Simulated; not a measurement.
Input and output of a self-consistent single point for the (001) slab of Ru (cut from a parent of space group no. 194; 4 atoms in the cell).

Level of theory: PBE (plane waves, PAW).

The change in words: vacuum of 6 angstrom (first run: 14 Å); efield.axis: default → 3; efield.dipole_correction: default → true. Reference geometry:
```yaml
crystal:
  lattice:
    - [2.70187, 0.00000, 0.00000]
    - [-1.35093, 2.33989, 0.00000]
    - [0.00000, 0.00000, 20.40070]
  atoms:
    - { symbol: Ru, position: [0.66667, 0.33333, 0.34313] }
    - { symbol: Ru, position: [0.33333, 0.66667, 0.44771] }
    - { symbol: Ru, position: [0.66667, 0.33333, 0.55229] }
    - { symbol: Ru, position: [0.33333, 0.66667, 0.65687] }
```

Reference input (self-consistent single point, DFT, PBE, plane waves, default PAW files): basis.ecutwfc = 420 eV; kpoints.mp_grid.grid = 13 13 1; hamiltonian.xc = pbe; hamiltonian.pseudopotentials = {kind: paw} (the program's default PAW files); scf.occupations.method = fermi_dirac; scf.occupations.width = 0.1 eV. This run's input differs from it in these lines:

Input:
```diff
@@ -5,8 +5,8 @@
     - [-1.350935, 2.339888, 0.000000]
-    - [0.000000, 0.000000, 20.400701]
+    - [0.000000, 0.000000, 12.400720]
   atoms:
-    - { symbol: Ru, position_ang: [1.350936, 0.779962, 6.999991] }
-    - { symbol: Ru, position_ang: [-0.000001, 1.559926, 9.133598] }
-    - { symbol: Ru, position_ang: [1.350936, 0.779962, 11.267205] }
-    - { symbol: Ru, position_ang: [-0.000001, 1.559926, 13.400710] }
+    - { symbol: Ru, position_ang: [1.350936, 0.779962, 2.999995] }
+    - { symbol: Ru, position_ang: [-0.000001, 1.559926, 5.133613] }
+    - { symbol: Ru, position_ang: [1.350936, 0.779962, 7.267219] }
+    - { symbol: Ru, position_ang: [-0.000001, 1.559926, 9.400725] }
 basis:
@@ -18,2 +18,5 @@
   pseudopotentials: { kind: paw }
+efield:
+  axis: 3
+  dipole_correction: true
 scf:
@@ -23,3 +26,2 @@
   eigenvalues: true
-  stress: true
```

The program printed (abridged):

```
SCF iter   1: F=—  HF=-23512.714853 eV  |F-HF|=—  |Δ(HF+E_count)|=         —  Δρ=1.03e-2  dr2=2.75e-1  ethr=1.77e-3  p=0.000 e·Å  D=7.26e-6 V/Å  ΔV_dip=-0.00 eV  dr2_dipole=1.19e-6  V_vac-E_F(+/−)=3.75/4.08 eV  ⟨swp⟩=6.1  Hψ=3068  notcnv=0
all-band conjugate gradients solve this SCF's bands
efield: sawtooth ramp at fractional position 0.9500 (placed from the atoms, in the widest stretch of the axis that holds none …
   [... lines left out ...]
WARN: efield: at this solve's end the planar-averaged density reaches 5.24e-2 e/Å³ inside the ramp window [0.8694, 0.1306] (bound 1e-5 e/Å³) …
SCF 1 converged in 8 iterations: F = -23512.713225 eV  dr2 = 1.06e-8
Free energy (F): -23512.713225 eV
Internal energy: -23512.551569 eV  (E = F + TS)
E sigma→0 (E₀):  -23512.632397 eV
Entropy (-TS):   -0.161657 eV (-40.414 meV/atom)
Fermi energy:    14.872507 eV
Dipole field:    D = -0.000001 V/Å  (p = -0.000001 e·Å, saw-weighted, corrected)
Work function:   Φ+ = withheld (plateau slope 6.4e0 eV/Å)   Φ− = withheld (plateau slope 4.5e0 eV/Å)
Levels:          The Fermi level and band energies are counted from a zero that moves with the ramp; work functions are not
Vacuum region:   at the solve's end the planar-averaged density reaches 5.24e-2 e/Å³ inside the ramp window [0.8694, 0.1306] (bound 1e-5 e/Å³)
--- Forces (eV/Å), atoms counted from 1 ---
  atom   1  Ru     0.00000000     0.00000000     0.46244699
  atom   2  Ru     0.00000000    -0.00000000    -0.58198796
  atom   3  Ru    -0.00000000     0.00000000     0.58109280
  atom   4  Ru    -0.00000000    -0.00000000    -0.46154865
```

The run converged in 8 iterations. Against the reference run the free energy rises by 1.3 meV/atom and the largest force hardly changes (0.584 to 0.582 eV/Å).

The starting cell has typed, rounded lattice constants, without a prior relaxation at this level. The slab is cut from that crystal, and its faces are unrelaxed. Its lattice was rescaled by up to half a per cent. Spin polarisation is off.
